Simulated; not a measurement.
Consider the reaction energy. Reaction: 2 SnO (P4/nmm) → SnO2 (rutile) + Sn (white tin). Negative: the products are lower in energy.

SnO2 (rutile, P4₂/mnm), 6 atoms in the cell, k-point mesh 10×8×8 on the run's own vectors.
SnO₂ is modelled in the tetragonal space group P4₂/mnm (No. 136), the rutile structure, Pearson symbol tP6. Conventional cell: a = b = 4.7936 Å, c = 3.2298 Å, α = β = γ = 90.00°. Sn on 2a has 6 O at 2.076–2.082 Å (octahedral). O on 4f sees 3 Sn at 2.076–2.082 Å (trigonal planar). (Neighbours: up to the widest gap in distance over summed covalent radii, below 1.35, at either atom; cation-cation and far metal-metal contacts left out.)

Sn (white tin, I4₁/amd), 2 atoms in the cell, k-point mesh 22×22×22 on the run's own vectors. Conventional cell: a = b = 5.8627 Å, c = 3.1682 Å, α = β = γ = 90.00°.

SnO (P4/nmm), 4 atoms in the cell; metallic (partly filled levels) with PBE, k-point mesh 10×10×8 on the run's own vectors.
```yaml
crystal:
  lattice:
    - [3.83596, 0.00000, 0.00000]
    - [0.00000, 3.83596, 0.00000]
    - [0.00000, 0.00000, 4.75840]
  atoms:
    - { symbol: Sn, position: [0.00000, 0.50000, 0.24344] }
    - { symbol: Sn, position: [0.50000, 0.00000, 0.75656] }
    - { symbol: O, position: [0.50000, 0.50000, 0.00000] }
    - { symbol: O, position: [0.00000, 0.00000, 0.00000] }
```

Plane-wave PAW calculations with the program, its PAW set soft_1, cutoff 420 eV, 500 eV for r2SCAN. The structures are at rest with PBE+D3(BJ); other levels are single points on them. HSE06 runs on coarser k-point meshes, mended by the PBE difference between the two meshes. Some cells are metallic or hold partly filled levels, where a hybrid on a coarse mesh is less sure. Neutral cells; Fermi-Dirac smearing of at most 0.10 eV in the solids, energies taken to zero width. The lattices are those relaxed with PBE+D3(BJ), so at other levels the solids can be strained, which adds to the spread. A dispersion term (D3(BJ), or D4 for r2SCAN) was computed beside these levels and is taken off wherever the name lacks it. No zero-point or thermal terms. The structures are the rest points that the relaxations reached, not proven lowest. Spin-orbit coupling is left out. The state moves with the level: SnO (P4/nmm) is free of partly filled levels with HSE06 but metallic or partly filled with PBE.

Problem. What value does PBE give?

Solution. 0.23 eV, for 2 SnO (P4/nmm) → SnO2 (rutile) + Sn (white tin).

Problem. How does the value move with the functional?

Solution. 
```csv
Functional,value (eV),less PBE
PBE+D3(BJ),0.14,-0.09
r2SCAN+D4,-0.10,-0.33
HSE06,-0.12,-0.35
```

The levels span 0.35 eV, from HSE06 (-0.12) to PBE (0.23). They disagree on the sign.
